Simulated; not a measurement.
A periodic model of amorphous Si48Ge24: The frame is taken from the quench, at a set temperature of 300 K (mean kinetic temperature of the stretch 325 K), run with the CHGNet potential and a short-range wall. The volume is set by the preparation, not predicted. It is a model cell: composition and starting density were chosen by hand, and all elements were melted together. Levels lie close to the Fermi energy in this frame, and no moments were tried. The stretch lasted under a few ps.

```yaml
crystal:
  lattice:
    - [11.71823, 0.00000, 0.00000]
    - [0.00000, 11.71823, 0.00000]
    - [0.00000, 0.00000, 11.71823]
  atoms:
    - { symbol: Si, position: [0.39696, 0.96912, 0.31841] }
    - { symbol: Si, position: [0.09266, 0.60050, 0.40220] }
    - { symbol: Si, position: [0.29045, 0.13364, 0.66789] }
    - { symbol: Si, position: [0.39698, 0.43808, 0.88151] }
    - { symbol: Si, position: [0.46357, 0.88502, 0.72559] }
    - { symbol: Si, position: [0.81238, 0.57542, 0.01775] }
    - { symbol: Si, position: [0.32071, 0.95117, 0.61311] }
    - { symbol: Si, position: [0.48693, 0.14057, 0.38175] }
    - { symbol: Si, position: [0.82137, 0.09936, 0.11555] }
    - { symbol: Si, position: [0.41299, 0.05943, 0.82772] }
    - { symbol: Si, position: [0.89030, 0.92781, 0.85530] }
    - { symbol: Si, position: [0.67974, 0.40419, 0.50156] }
    - { symbol: Si, position: [0.59494, 0.83187, 0.08361] }
    - { symbol: Si, position: [0.09947, 0.86888, 0.17243] }
    - { symbol: Si, position: [0.11492, 0.50132, 0.10573] }
    - { symbol: Si, position: [0.49175, 0.60796, 0.83280] }
    - { symbol: Si, position: [0.93367, 0.39742, 0.67164] }
    - { symbol: Si, position: [0.39339, 0.24508, 0.53369] }
    - { symbol: Si, position: [0.67384, 0.81251, 0.27921] }
    - { symbol: Si, position: [0.78120, 0.97973, 0.26873] }
    - { symbol: Si, position: [0.09920, 0.38687, 0.40485] }
    - { symbol: Si, position: [0.58198, 0.51367, 0.36284] }
    - { symbol: Si, position: [0.04953, 0.43571, 0.82467] }
    - { symbol: Si, position: [0.69703, 0.98309, 0.97232] }
    - { symbol: Si, position: [0.68247, 0.08195, 0.41150] }
    - { symbol: Si, position: [0.18535, 0.18951, 0.19568] }
    - { symbol: Si, position: [0.77165, 0.47600, 0.18341] }
    - { symbol: Si, position: [0.02087, 0.77408, 0.87823] }
    - { symbol: Si, position: [0.42513, 0.63198, 0.35454] }
    - { symbol: Si, position: [0.10789, 0.92164, 0.98849] }
    - { symbol: Si, position: [0.10101, 0.23800, 0.88099] }
    - { symbol: Si, position: [0.16474, 0.75622, 0.72361] }
    - { symbol: Si, position: [0.78634, 0.52876, 0.60681] }
    - { symbol: Si, position: [0.73278, 0.96913, 0.57540] }
    - { symbol: Si, position: [0.90510, 0.63636, 0.48299] }
    - { symbol: Si, position: [0.31472, 0.46549, 0.07536] }
    - { symbol: Si, position: [0.29233, 0.39511, 0.43088] }
    - { symbol: Si, position: [0.26948, 0.65401, 0.48045] }
    - { symbol: Si, position: [0.68565, 0.12244, 0.70266] }
    - { symbol: Si, position: [0.00848, 0.58111, 0.95848] }
    - { symbol: Si, position: [0.05292, 0.33497, 0.22166] }
    - { symbol: Si, position: [0.59779, 0.13041, 0.87886] }
    - { symbol: Si, position: [0.40482, 0.86083, 0.12287] }
    - { symbol: Si, position: [0.78409, 0.25657, 0.40838] }
    - { symbol: Si, position: [0.70925, 0.89397, 0.76967] }
    - { symbol: Si, position: [0.85421, 0.29744, 0.22212] }
    - { symbol: Si, position: [0.02315, 0.93390, 0.68762] }
    - { symbol: Si, position: [0.50673, 0.81205, 0.38398] }
    - { symbol: Ge, position: [0.17345, 0.83330, 0.52656] }
    - { symbol: Ge, position: [0.87183, 0.20759, 0.74452] }
    - { symbol: Ge, position: [0.99394, 0.08914, 0.98238] }
    - { symbol: Ge, position: [0.14871, 0.67398, 0.21128] }
    - { symbol: Ge, position: [0.35470, 0.65318, 0.15009] }
    - { symbol: Ge, position: [0.59354, 0.80645, 0.57186] }
    - { symbol: Ge, position: [0.90563, 0.80426, 0.22084] }
    - { symbol: Ge, position: [0.88592, 0.83120, 0.56193] }
    - { symbol: Ge, position: [0.56723, 0.30483, 0.64540] }
    - { symbol: Ge, position: [0.35354, 0.55556, 0.65165] }
    - { symbol: Ge, position: [0.32227, 0.93197, 0.96265] }
    - { symbol: Ge, position: [0.27666, 0.26401, 0.00508] }
    - { symbol: Ge, position: [0.33237, 0.74180, 0.85306] }
    - { symbol: Ge, position: [0.70362, 0.47757, 0.79663] }
    - { symbol: Ge, position: [0.36935, 0.26969, 0.27038] }
    - { symbol: Ge, position: [0.97120, 0.25391, 0.52364] }
    - { symbol: Ge, position: [0.76964, 0.64014, 0.32529] }
    - { symbol: Ge, position: [0.57554, 0.40780, 0.17097] }
    - { symbol: Ge, position: [0.65500, 0.67123, 0.95261] }
    - { symbol: Ge, position: [0.13341, 0.55534, 0.66450] }
    - { symbol: Ge, position: [0.56087, 0.30719, 0.95597] }
    - { symbol: Ge, position: [0.08593, 0.13871, 0.69926] }
    - { symbol: Ge, position: [0.17799, 0.01422, 0.29959] }
    - { symbol: Ge, position: [0.86096, 0.37388, 0.93505] }
```

These are PBE, scalar-relativistic without spin-orbit coupling (plane waves to 420 eV, PAW) values and carry that method's errors. Sampling: one k-point at (1/4, 1/4, 1/4); Fermi-Dirac width 0.05 eV; no spin polarisation. One k-point is coarse where levels lie close to the Fermi energy, as here: forces can move by some tenths of an eV/Å on a denser mesh.

What static pressure (without the ions' kinetic part) does the frame have on this sampling and cutoff?

-0.78 GPa

Give the forces on the atoms.


| atom | Fx | Fy | Fz |
|---|---|---|---|
| Si1 | -0.74 | -0.29 | -0.57 |
| Si2 | -0.39 | -0.96 | 0.41 |
| Si3 | 0.60 | 0.29 | 0.40 |
| Si4 | -0.04 | -0.72 | 0.52 |
| Si5 | 0.52 | -0.70 | 0.48 |
| Si6 | 0.97 | -0.68 | -0.05 |
| Si7 | -0.35 | -0.50 | -0.84 |
| Si8 | 0.08 | -0.71 | 0.11 |
| Si9 | 0.07 | 0.46 | -0.65 |
| Si10 | -0.01 | 0.33 | -0.31 |
| Si11 | 0.42 | 0.37 | -0.16 |
| Si12 | -0.33 | -0.48 | -0.55 |
| Si13 | 1.43 | 0.17 | -0.01 |
| Si14 | -0.01 | -0.05 | 1.07 |
| Si15 | 0.11 | -0.51 | 0.19 |
| Si16 | 0.59 | 0.04 | -0.12 |
| Si17 | -0.94 | 0.61 | -0.55 |
| Si18 | 0.14 | 0.24 | 0.15 |
| Si19 | -0.95 | 0.32 | -1.44 |
| Si20 | 0.35 | -0.17 | 0.41 |
| Si21 | -0.64 | 0.69 | 0.61 |
| Si22 | 0.44 | -0.23 | -0.35 |
| Si23 | 0.36 | -0.65 | 0.36 |
| Si24 | 0.05 | -0.22 | 0.86 |
| Si25 | 0.29 | 0.42 | 0.01 |
| Si26 | 0.69 | -0.03 | -0.77 |
| Si27 | -0.07 | 0.32 | -0.04 |
| Si28 | 0.70 | 0.10 | -0.25 |
| Si29 | -0.33 | 0.36 | -0.61 |
| Si30 | 1.00 | -0.42 | -0.82 |
| Si31 | 0.36 | 0.59 | 0.30 |
| Si32 | -0.54 | 0.01 | 0.69 |
| Si33 | 0.84 | 0.09 | 0.53 |
| Si34 | -0.85 | 0.03 | -0.75 |
| Si35 | 0.04 | 0.48 | -0.12 |
| Si36 | 0.10 | -0.52 | -0.63 |
| Si37 | 1.33 | -0.23 | 0.36 |
| Si38 | 0.25 | -0.75 | 0.29 |
| Si39 | 0.12 | 0.87 | -0.62 |
| Si40 | -0.52 | 0.35 | -0.10 |
| Si41 | -0.12 | 0.40 | -0.70 |
| Si42 | -0.34 | -1.36 | -0.05 |
| Si43 | 0.43 | 0.00 | 1.57 |
| Si44 | 0.48 | 0.13 | 0.30 |
| Si45 | -0.70 | -0.67 | 0.74 |
| Si46 | -0.05 | -0.90 | -0.24 |
| Si47 | 0.01 | -0.47 | 0.45 |
| Si48 | -0.38 | 0.18 | 0.17 |
| Ge49 | -0.15 | 1.12 | -0.31 |
| Ge50 | -0.43 | -0.03 | 0.59 |
| Ge51 | -0.89 | 0.02 | 0.19 |
| Ge52 | -0.04 | 0.00 | 0.32 |
| Ge53 | 0.28 | 0.70 | 1.05 |
| Ge54 | 0.09 | -0.08 | 0.64 |
| Ge55 | 0.20 | 0.46 | -0.03 |
| Ge56 | 0.41 | 0.60 | 0.17 |
| Ge57 | -0.01 | -0.30 | 0.21 |
| Ge58 | 0.09 | -0.64 | -0.05 |
| Ge59 | -1.26 | 0.43 | -0.87 |
| Ge60 | 0.26 | -0.58 | -0.12 |
| Ge61 | 0.28 | 0.68 | -0.42 |
| Ge62 | -0.48 | -0.13 | 0.32 |
| Ge63 | -0.26 | 1.05 | -0.18 |
| Ge64 | 0.36 | 0.13 | -0.26 |
| Ge65 | -0.18 | -0.85 | -0.04 |
| Ge66 | -0.62 | 0.05 | -0.11 |
| Ge67 | -1.34 | 1.25 | -0.37 |
| Ge68 | 0.07 | -0.16 | -0.31 |
| Ge69 | -0.70 | 1.96 | 0.37 |
| Ge70 | -0.12 | -0.39 | -0.77 |
| Ge71 | 0.44 | -0.82 | 0.72 |
| Ge72 | -0.48 | -0.09 | -0.43 |
(forces in eV/Å)
